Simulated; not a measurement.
The parent structure is W in the bcc (W type) structure (space group Im-3m, No. 229; a = 3.184 Å). Axes: x, y, z lie along the cube axes.

Computed with PBE, scalar-relativistic without spin-orbit coupling.

Free-standing slabs (1 atom(s) a layer) normal to [110] with 15 Å of vacuum; in-plane cell held at bulk.

One change was made to it. Results:

The shortest interatomic distance shrinks by 0.066 Å (2.757 Å → 2.691 Å); the excess energy per area of both faces (slab less bulk energy over the cell's area: twice a surface energy) is 6.6 J/m² (uncertain by up to 0.2 J/m²).

Task: Which of these changes matches the shifts?
A. 2 layers
B. 7 layers
C. 3 layers

Result: B, 7 layers. For comparison, the shortest interatomic distance in the other runs: 3 layers gives 2.700 Å; 2 layers gives 2.612 Å.

Slab and bulk use different k-meshes, which limits the precision of the excess energy. Whether these cells are dynamically stable was not tested. All final runs are without spin polarisation.
